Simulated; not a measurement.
Input of the mobility step, the program with LDA, finite-displacement electron-phonon coupling, linearised Boltzmann equation, Ge (Fd-3m). Condition of this run: hydrostatic pressure 2 GPa (the target of the relaxation).

Input:
```
crystal:
  lattice:
    - [0.0, 2.7855036703, 2.7855036703]
    - [2.7855036703, 0.0, 2.7855036703]
    - [2.7855036703, 2.7855036703, 0.0]
  atoms:
    - { symbol: Ge, position: [0.0, 0.0, 0.0] }
    - { symbol: Ge, position: [0.25, 0.25, 0.25] }
kpoints:
  mp_grid: { grid: [8, 8, 8] }
hamiltonian:
  xc: lda
  pseudopotentials: { kind: paw }
scf:
  occupations: { method: fixed }
phonons:
  supercell: [4, 4, 4]
  carrier_mobility: { temperatures: [150, 200, 250, 300, 350, 400, 500, 600] }
```

An excerpt of its output:

```
--- Carrier mobility (electrons): potentials and phonons of a 4×4×4 supercell ---
  scattering by the run's harmonic phonons alone; scattering by impurities, by other carriers and their screening is left out, and so is spin–orbit coupling
  band edge at 9.0799 eV
  valley at (0.0000 0.0000 0.0000), 1 points alike, 47.67 meV above the edge
  valley at (0.0000 0.0000 -0.5000), 4 points alike, 0.00 meV above the edge
  valley at (0.0000 0.4068 0.4068), 6 points alike, 221.42 meV above the edge
  a displaced site's charge and quadrupole, each over the dielectric constant: up to 0.000 e and 0.572 e·Å; the charges' sum missed by 0.117 e
  the run chose the mesh 118×118×118 (1.0 steps from a valley's bottom to the thermal energy of 150 K, as the couplings on a denser one leave too little of the memory); type phonons.carrier_mobility.mesh for another
  mobility, cm²/(V·s), of a tensor a third of its trace; what the velocities' spread within the cells of the mesh adds; mean energy transported, in kT; Lorenz number, in (k/e)²:
           mesh  steps/k_T     T (K)         cm⁻³     solution         MRTA        SERTA  in cells    energy    Lorenz
    118×118×118       1.01    150.00          few     1.7836e4     1.7849e4     1.8262e4   16.02 %     1.872     1.732
    118×118×118       1.16    200.00          few     1.0840e4     1.0852e4     1.1056e4   11.97 %     1.873     1.762
    118×118×118       1.30    250.00          few     7.3879e3     7.3965e3     7.5083e3    9.57 %     1.876     1.787
    118×118×118       1.42    300.00          few     5.4086e3     5.4147e3     5.4804e3    7.98 %     1.877     1.779
    118×118×118       1.54    350.00          few     4.1520e3     4.1565e3     4.1968e3    6.86 %     1.872     1.740
    118×118×118       1.64    400.00          few     3.2940e3     3.2974e3     3.3226e3    6.03 %     1.860     1.679
    118×118×118       1.84    500.00          few     2.2082e3     2.2102e3     2.2203e3    4.89 %     1.819     1.528
    118×118×118       0.81    600.00          few     1.5575e3     1.5588e3     1.5624e3    4.16 %     1.764     1.383
       59×59×59       0.50    150.00          few     2.0619e4     2.0625e4     2.0824e4   54.87 %     1.729     1.678
       59×59×59       0.58    200.00          few     1.1959e4     1.1966e4     1.2092e4   44.47 %     1.764     1.748
       59×59×59       0.65    250.00          few     7.9342e3     7.9397e3     8.0241e3   37.11 %     1.793     1.791
       59×59×59       0.71    300.00          few     5.7128e3     5.7170e3     5.7753e3   31.75 %     1.812     1.792
       59×59×59       0.77    350.00          few     4.3383e3     4.3415e3     4.3827e3   27.72 %     1.820     1.755
       59×59×59       0.82    400.00          few     3.4164e3     3.4188e3     3.4484e3   24.61 %     1.818     1.694
       59×59×59       0.92    500.00          few     2.2693e3     2.2708e3     2.2864e3   20.21 %     1.790     1.541
       59×59×59       0.41    600.00          few     1.5923e3     1.5933e3     1.6018e3   17.29 %     1.742     1.393
  SERTA leaves out what is scattered into a state
  not converged in the mesh: from the mesh of half the divisions the mobility moves by up to 15.61 %; 16.0 % of it stand in the velocities' spread within the cells; MRTA moves by up to 15.55 %; SERTA moves by up to 14.03 % and is not to be used
  the changes of the potential over all sites missed a rigid shift's by 0.01 % (the site terms' by 0.13 %)
  the long waves of the potentials, up to 0.488 1/Å, are read off 3 elongated supercells
  the phonons are corrected at the wavevectors of the elongated supercells: the repeat alone misses a frequency there by up to 11.00 %, and what leaves one of them out by up to 7.93 %
```

Scattering by harmonic phonons alone: no impurities, screening or carrier-carrier scattering, bands fixed at 0 K. From a coarser fine mesh the mobilities move by up to 16 %, most at 150 K, so they are not converged in the mesh. The mesh was bound by memory.
